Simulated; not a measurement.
Partial pair distribution functions of a relaxed model of amorphous Ga28O42, broadened by 0.06 Å; density 4.62 g/cm³. Computed with PBE, scalar-relativistic without spin-orbit coupling (plane waves to 420 eV, PAW).

The cell was made by melting and quenching with the CHGNet potential and then relaxed with DFT. O atoms were pushed apart under 1.9 Å during the dynamics, to hinder bonds among them. The hot cell started wider than the set density and was brought back towards it in steps. It is the lowest in DFT energy of 2 quenches. It is a model cell: composition and starting density were chosen by hand, and all elements were melted together. No dispersion term was used. Its density started from a set value of 4.56 and ended at 4.62 g/cm³. The quench (nominally 53 K/ps over its main leg) was far faster than any real one, so the model tends to hold more defects than a real film. Values belong to this one cell and scatter from quench to quench. The volume was free in the relaxation, at fixed shape. Stress components on the final sampling reach 1.8 GPa.

```
r (Å)  g Ga-O  g Ga-Ga  g O-O
-----  ------  -------  -----
1.60     0.01     0.00   0.00
1.70     0.54     0.00   0.00
1.80     5.37     0.00   0.00
1.90     9.84     0.00   0.00
2.00     4.21     0.00   0.00
2.10     0.89     0.00   0.00
2.20     0.18     0.00   0.00
2.30     0.09     0.00   0.00
2.40     0.09     0.00   0.07
2.50     0.10     0.00   0.56
2.60     0.06     0.03   0.96
2.70     0.11     0.34   1.58
2.80     0.11     0.74   2.15
2.90     0.16     1.53   2.74
3.00     0.25     1.70   3.01
3.10     0.54     2.27   2.72
3.20     0.69     2.78   2.16
3.30     0.53     2.99   1.36
3.40     0.61     2.90   1.39
3.50     0.78     2.27   0.92
3.60     1.06     0.86   0.41
3.70     1.39     0.46   0.47
3.80     1.40     0.48   0.62
3.90     1.04     0.36   0.48
4.00     1.15     0.32   0.44
4.10     1.37     0.41   0.59
4.20     1.55     0.48   0.47
4.30     1.46     0.41   0.43
4.40     1.28     0.87   0.63
4.50     1.45     0.87   0.64
4.60     1.32     0.69   0.64
4.70     1.29     0.83   0.88
4.80     1.06     1.32   0.97
4.90     1.00     0.82   1.09
```

Within 2.30 Å each Ga has 4.29 O neighbours on average.
